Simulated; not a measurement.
## One-dimensional Ba body, 2 atoms a period

Levels: PBE (plane waves to 420 eV, PAW); PBE with spin-orbit coupling; r2SCAN (plane waves to 500 eV, PAW). Unmarked values and the geometry are of the first. Mesh 1×1×50. No spin polarisation. One-dimensional cell, images about 11 Å apart. A hypothetical model. Only distortions within the start's symmetry and period were free. Pairing along the axis, which can open a gap, is among the distortions not tried. On relaxing, bonds broke or formed; the cell below is the relaxed one, a zigzag chain. Buckling under compression is shut out by symmetry and the short period.

```
Item                                                                     Value
-------------------------------  ---------------------------------------------
period along the axis (2 atoms)                                        4.487 Å
PBE gap                          0.10 eV, indirect, from k = 0.323 × 2π/c to Γ
PBE+SOC gap at this geometry                                           0.10 eV
r2SCAN gap at this geometry                                            0.09 eV
axial stiffness dF/dε                                                   6.7 nN
```

```
CELL_PARAMETERS angstrom
     14.00000     0.00000     0.00000
      0.00000    11.00000     0.00000
      0.00000     0.00000     4.48712
ATOMIC_POSITIONS crystal
  Ba 0.36545 0.50000 0.00000
  Ba 0.63455 0.50000 0.50000
```
